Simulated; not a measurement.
The reference is a hypothetical hexagonal form of PbS (space group P6_3/mmc, No. 194; a = 4.951 Å, c = 5.916 Å); real PbS has the rock-salt structure at ambient conditions.

Method: PBEsol, PAW, cutoff 420 eV, no SOC.

Base values:

```
Property       Result
---------  ----------
Density    6.33 g/cm³
C/a ratio       1.195
```

One thing is altered: cell and atoms relaxed at P = 30 GPa.

Task: What happens to the density and c/a ratio?

Result: The density rises by 2.48 g/cm³, from 6.33 g/cm³ to 8.81 g/cm³; the c/a ratio goes up by 0.016, from 1.195 to 1.211.

At 30 GPa no symmetry-breaking start was tried, so the stability of this form there is untested. The base started in P6_3mc and relaxed to P6_3/mmc at this level.
